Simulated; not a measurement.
Starting structure for Cl on the unreconstructed (0001) surface of Ti2AlC (top plane Al), one in a 1x1 cell, started at the site 'bridge Al-Al (span 3.1 Å)'.

```yaml
crystal:
  lattice:
    - [3.06600, 0.00000, 0.00000]
    - [-1.53300, 2.65523, 0.00000]
    - [0.00000, 0.00000, 33.00000]
  atoms:
    - { symbol: Al, position: [0.33333, 0.66667, 0.29310] }
    - { symbol: Ti, position: [0.66667, 0.33333, 0.36087] }
    - { symbol: C, position: [0.00000, 0.00000, 0.39608] }
    - { symbol: Ti, position: [0.33333, 0.66667, 0.43058] }
    - { symbol: Al, position: [0.66667, 0.33333, 0.50000] }
    - { symbol: Ti, position: [0.33333, 0.66667, 0.56942] }
    - { symbol: C, position: [0.00000, 0.00000, 0.60392] }
    - { symbol: Ti, position: [0.66667, 0.33333, 0.63913] }
    - { symbol: Al, position: [0.33333, 0.66667, 0.70690] }
    - { symbol: Cl, position: [0.33333, 0.16667, 0.75842] }
```

These are PBE (plane waves to 420 eV, PAW) values and carry that method's errors.

Set-up: 10 atoms, 13.7 Å thick at the start under the adsorbate; mesh 10x10x1; 0.1 eV smearing; dipole correction on; 4 atoms held, the rest relaxed; symmetry of the start imposed; no spin, no spin-orbit, no U, no dispersion correction.

Relax this start: what structure results, and what is the energy change?

the energy falls by 0.16 eV. Largest moves (Å, atoms counted from 1):

```csv
atom,Δx,Δy,Δz
Cl10,-0.76,-0.44,-0.02
Ti8,0.00,0.00,-0.02
Al9,0.00,0.00,-0.02
```

Path of the relaxation:

```csv
step,E − E_final (eV),largest force component (eV/Å)
1,0.162,0.829
2,0.111,0.232
3,0.084,0.170
4,0.043,0.119
5,0.013,0.242
6,0.002,0.130
7,0.000,0.016
8,0.000,0.015
```
